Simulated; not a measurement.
Step 2 of the relaxation of Sb on the P site in zinc-blende InP, charge 0: positions (Å) and forces (eV/Å). These are PBE, PAW (plane waves to 420 eV) values and carry that method's errors. 2×2×2 shifted k-points, no spin polarisation. The relaxation began from host sites, with small random moves. Other starts of this defect can end lower.

```
64
Lattice="11.9200 0.0000 0.0000 0.0000 0.0000 -11.9200 0.0000 11.9200 0.0000" Properties=species:S:1:pos:R:3:forces:R:3 pbc="T T T"
In    -0.0018    -0.0017    -0.0032    0.0300   -0.0245    0.0069
In    -0.0988     2.8994    -3.0513   -0.1110   -0.1894   -0.1861
In     3.0414     2.8906     0.0782    0.2186   -0.1237    0.1693
In     2.9814     0.0031    -2.9837   -0.0109   -0.0401    0.0274
Sb     1.4923     4.4785    -1.5052   -0.0454   -0.0716    0.0705
P      1.4859     1.4827    -4.4711    0.0078   -0.1094   -0.1382
P      4.4775     1.4832    -1.4941    0.1314   -0.1348    0.0103
P      4.4859     4.4586    -4.4912    0.1538   -0.0304   -0.1287
In    -0.0749     6.0491     0.0729   -0.2006    0.1129    0.1978
In     0.0004     8.9468    -2.9772    0.0404   -0.0098    0.0256
In     2.9839     8.9412     0.0043   -0.0195    0.0090   -0.0461
In     3.0652     6.0242    -3.0856    0.1970    0.3098   -0.1481
P      1.4942    10.4347    -1.4873    0.0084   -0.0217   -0.0137
P      1.4872     7.4652    -4.4846   -0.0150    0.1088   -0.1096
P      4.4734     7.4544    -1.4949    0.1289    0.1089    0.0148
P      4.4742    10.4318    -4.4694   -0.0214    0.0122   -0.0248
In    -0.0009    -0.0010    -5.9553    0.0665   -0.0683   -0.0671
In    -0.0010     2.9816    -8.9348   -0.0098    0.0217    0.0096
In     2.9767     2.9711    -5.9605   -0.0337    0.0291   -0.0361
In     2.9802    -0.0011    -8.9371   -0.0234   -0.0912    0.0652
P      1.4906     4.4695    -7.4507    0.0142    0.0237    0.0226
P      1.4837     1.4736   -10.4117   -0.0593   -0.1006    0.0826
P      4.4723     1.4870    -7.4475   -0.0180   -0.0007   -0.0268
P      4.4706     4.4723   -10.4275    0.1318   -0.0073    0.1244
In    -0.0044     5.9598    -5.9588    0.0470   -0.0179   -0.0310
In    -0.0005     8.9370    -8.9401    0.0327    0.0687    0.0730
In     2.9825     8.9486    -5.9659   -0.0731    0.0463   -0.0269
In     2.9834     5.9652    -8.9402   -0.0307   -0.0464    0.0354
P      1.4858    10.4294    -7.4533    0.0062    0.0214    0.0197
P      1.4893     7.4597   -10.4197    0.0687    0.1417    0.1250
P      4.4709     7.4504    -7.4440    0.0039   -0.0001   -0.0268
P      4.4756    10.4308   -10.4298   -0.0142    0.0156    0.0104
In     5.9657     0.0018    -0.0021    0.0311   -0.0567   -0.0585
In     5.9635     2.9826    -2.9751    0.0096    0.0031   -0.0008
In     8.9442     2.9800     0.0049   -0.0460    0.0390   -0.0314
In     8.9310    -0.0007    -2.9831   -0.0596   -0.0830    0.0418
P      7.4497     4.4712    -1.4868    0.0337   -0.0088    0.0004
P      7.4455     1.4896    -4.4718    0.0030    0.0094    0.0105
P     10.4106     1.4717    -1.4870   -0.1091   -0.0939    0.0463
P     10.4177     4.4675    -4.4804   -0.1603    0.0581   -0.1335
In     5.9626     5.9616     0.0013   -0.0272   -0.0053   -0.0350
In     5.9605     8.9457    -2.9781    0.0333    0.0125    0.0720
In     8.9389     8.9434    -0.0001   -0.0566    0.0251   -0.0372
In     8.9350     5.9598    -2.9833   -0.0042   -0.0058    0.0270
P      7.4513    10.4272    -1.4885   -0.0132    0.0291   -0.0096
P      7.4479     7.4551    -4.4701    0.0263    0.0076   -0.0007
P     10.4199     7.4611    -1.4919   -0.1494    0.1349   -0.0595
P     10.4296    10.4300    -4.4650   -0.0183    0.0094   -0.0285
In     5.9634    -0.0029    -5.9647   -0.0031   -0.0048    0.0195
In     5.9543     2.9801    -8.9431    0.0563    0.0796    0.0597
In     8.9327     2.9797    -5.9625   -0.0406    0.0428   -0.0551
In     8.9467     0.0028    -8.9430   -0.0204   -0.0008   -0.0051
P      7.4502     4.4679    -7.4527   -0.0196    0.0207   -0.0217
P      7.4497     1.4938   -10.4311    0.0107   -0.0218    0.0254
P     10.4300     1.4889    -7.4446   -0.0016    0.0122   -0.0174
P     10.4213     4.4742   -10.4213   -0.0719   -0.0308    0.1091
In     5.9679     5.9631    -5.9605    0.0526   -0.0769   -0.0743
In     5.9576     8.9385    -8.9358    0.0261    0.0107   -0.0035
In     8.9437     8.9417    -5.9629   -0.0200    0.0080    0.0291
In     8.9371     5.9638    -8.9416   -0.0568   -0.0802    0.0789
P      7.4555    10.4323    -7.4525   -0.0077   -0.0156   -0.0143
P      7.4491     7.4497   -10.4282   -0.0064    0.0365   -0.0125
P     10.4264     7.4493    -7.4485    0.0202   -0.0038   -0.0215
P     10.4325    10.4279   -10.4328   -0.0121    0.0077    0.0197
```

The cell's energy here lies 0.084 eV above the relaxed end, reached after 4 steps.
